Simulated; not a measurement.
## Response to strain in Ge2Sb2Te5

Base system: Ge2Sb2Te5 (space group P-3m1, No. 164).

```
CELL_PARAMETERS angstrom
      4.22322     0.00000     0.00000
     -2.11161     3.65742     0.00000
      0.00000     0.00000    16.87082
ATOMIC_POSITIONS crystal
  Te 0.00000 0.00000 0.00000
  Ge 0.66667 0.33333 0.10035
  Ge 0.33333 0.66667 0.89965
  Te 0.33333 0.66667 0.19856
  Te 0.66667 0.33333 0.80144
  Sb 0.00000 0.00000 0.31708
  Sb 0.00000 0.00000 0.68292
  Te 0.66667 0.33333 0.41909
  Te 0.33333 0.66667 0.58091
```

Cartesian axes are those of the cell as printed.

Strains are applied to the cell and any free atomic positions relax; under biaxial strain the out-of-plane vector relaxes too.

Calculations: unnamed code, PBEsol, PAW, cutoff 420 eV, spin-orbit coupling left out.

Computed cases, in order: biaxial strain −1.81 %, plane normal [001], relaxed out of plane; biaxial strain −1.51 %, plane normal [001], relaxed out of plane; biaxial strain −0.89 %, plane normal [001], relaxed out of plane; the unstrained base; biaxial strain +2.15 %, plane normal [001], relaxed out of plane.

**Question.** Between which two neighbouring cases does the band gap open or close?

**Answer.** Between biaxial strain −1.51 %, plane normal [001], relaxed out of plane (zero) and biaxial strain −0.89 %, plane normal [001], relaxed out of plane (0.10 eV). The whole series: biaxial strain −1.81 %, plane normal [001], relaxed out of plane: zero; biaxial strain −1.51 %, plane normal [001], relaxed out of plane: zero; biaxial strain −0.89 %, plane normal [001], relaxed out of plane: 0.10 eV; the unstrained base: 0.14 eV; biaxial strain +2.15 %, plane normal [001], relaxed out of plane: 0.15 eV.

A case with no gap was solved on a k-mesh chosen for an insulator, which is coarse for it. With Sb and Te present, leaving out spin-orbit coupling can change the band edges. Stability against distortions was not tested. The final runs are not spin-polarised. The zero or small gap of Ge2Sb2Te5 can change with the level of theory.
